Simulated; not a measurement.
# Se under a change: Se → Ir

Consider Se (space group P3_121, No. 152; a = 4.5294 Å, c = 5.0424 Å; made of chains).

Modification: full substitution Se → Ir, then cell and atoms are relaxed.

Method: PBE/PAW, no spin-orbit coupling, earlier PAW set. k-mesh 18×18×18 (Γ-centred); smearing 0.05 eV (Fermi–Dirac), for the changed cell.

The volume per atom falls by 12.886 Å³, from 29.86 Å³ to 16.98 Å³ and the density rises by 14.41 g/cm³, from 4.39 g/cm³ to 18.80 g/cm³. The space group goes from P3_121 (No. 152) to Pm-3m (No. 221) and the shortest interatomic distance grows by 0.170 Å, from 2.400 Å to 2.570 Å. The band gap goes from 1.04 eV to zero.

Stability against distortions was not tested. As relaxed here, Ir is a hypothetical phase, not in the database extracts checked. The final runs are not spin-polarised. No dispersion term is included, though the crystal is made of layers, chains or molecules, so its spacings can come out too wide. Ir has a high density of states at the Fermi level and may be magnetic at this level.
